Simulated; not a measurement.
(MgTe)11/(CdTe)7 zinc blende (111) superlattice on CdTe (MgTe held in this type, which need not be the stable form), space group P3m1.

```yaml
crystal:
  lattice:
    - [4.68105, 0.00000, 0.00000]
    - [-2.34052, 4.05391, 0.00000]
    - [0.00000, 0.00000, 67.50571]
  atoms:
    - { symbol: Mg, position: [0.00000, 0.00000, 0.99957] }
    - { symbol: Te, position: [0.00000, 0.00000, 0.04142] }
    - { symbol: Mg, position: [0.33333, 0.66667, 0.05457] }
    - { symbol: Te, position: [0.33333, 0.66667, 0.09637] }
    - { symbol: Mg, position: [0.66667, 0.33333, 0.10951] }
    - { symbol: Te, position: [0.66667, 0.33333, 0.15131] }
    - { symbol: Mg, position: [0.00000, 0.00000, 0.16445] }
    - { symbol: Te, position: [0.00000, 0.00000, 0.20624] }
    - { symbol: Mg, position: [0.33333, 0.66667, 0.21938] }
    - { symbol: Te, position: [0.33333, 0.66667, 0.26118] }
    - { symbol: Mg, position: [0.66667, 0.33333, 0.27431] }
    - { symbol: Te, position: [0.66667, 0.33333, 0.31610] }
    - { symbol: Mg, position: [0.00000, 0.00000, 0.32923] }
    - { symbol: Te, position: [0.00000, 0.00000, 0.37102] }
    - { symbol: Mg, position: [0.33333, 0.66667, 0.38414] }
    - { symbol: Te, position: [0.33333, 0.66667, 0.42593] }
    - { symbol: Mg, position: [0.66667, 0.33333, 0.43905] }
    - { symbol: Te, position: [0.66667, 0.33333, 0.48084] }
    - { symbol: Mg, position: [0.00000, 0.00000, 0.49397] }
    - { symbol: Te, position: [0.00000, 0.00000, 0.53577] }
    - { symbol: Mg, position: [0.33333, 0.66667, 0.54880] }
    - { symbol: Te, position: [0.33333, 0.66667, 0.59056] }
    - { symbol: Cd, position: [0.66667, 0.33333, 0.60476] }
    - { symbol: Te, position: [0.66667, 0.33333, 0.64713] }
    - { symbol: Cd, position: [0.00000, 0.00000, 0.66125] }
    - { symbol: Te, position: [0.00000, 0.00000, 0.70368] }
    - { symbol: Cd, position: [0.33333, 0.66667, 0.71782] }
    - { symbol: Te, position: [0.33333, 0.66667, 0.76026] }
    - { symbol: Cd, position: [0.66667, 0.33333, 0.77440] }
    - { symbol: Te, position: [0.66667, 0.33333, 0.81684] }
    - { symbol: Cd, position: [0.00000, 0.00000, 0.83097] }
    - { symbol: Te, position: [0.00000, 0.00000, 0.87342] }
    - { symbol: Cd, position: [0.33333, 0.66667, 0.88755] }
    - { symbol: Te, position: [0.33333, 0.66667, 0.92998] }
    - { symbol: Cd, position: [0.66667, 0.33333, 0.94418] }
    - { symbol: Te, position: [0.66667, 0.33333, 0.98667] }
```

Method: PBE (plane waves to 420 eV, PAW). No spin–orbit coupling; with elements this heavy it can move edges by tenths of an eV. Its k-point mesh 6×6×1, Fermi–Dirac width 0.01 eV.

Question: List the levels next to the gap at Γ of this cell's own (folded) zone, from the top of the valence band (the table ends after a fixed count of bands, which can cut a degenerate set).

Answer: 
```tsv
band	E − E_v (eV)
v4	-0.086
v3	-0.086
v2	0.000
v1	0.000
c1	0.852
c2	1.282
c3	1.609
c4	1.786
```
